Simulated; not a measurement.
Given:

```xyz
3
Lattice="4.2465 0.0000 0.0000 -2.1233 3.6776 0.0000 0.0000 0.0000 6.8962" Properties=species:S:1:pos:R:3 pbc="T T T"
I      0.0000     2.4517     1.7283
Cd     0.0000     0.0000     3.4481
I      2.1233     1.2259     5.1679
```

No spin polarisation.

All numbers come from an electronic-structure code, r2SCAN+rVV10, PAW, cutoff 500 eV, no spin-orbit coupling. Γ-centred 9×9×5 mesh, Fermi–Dirac width 0.05 eV.

Q: Predict the gap character and width of the top valence band.

A: The gap character (in this cell's own zone, which can be folded) is indirect, with the edges taken from the points of the 9×9×5 mesh (the true extrema can lie between them), k = (0, 0.111, 0.200) in the run's primitive reciprocal basis → k = (0, 0.444, -0.400) in the run's primitive reciprocal basis and the width of the top valence band is 1.12 eV.

With I present, leaving out spin-orbit coupling can shift gaps and masses markedly. Each relaxation kept the symmetry of its starting cell; stability was not tested.
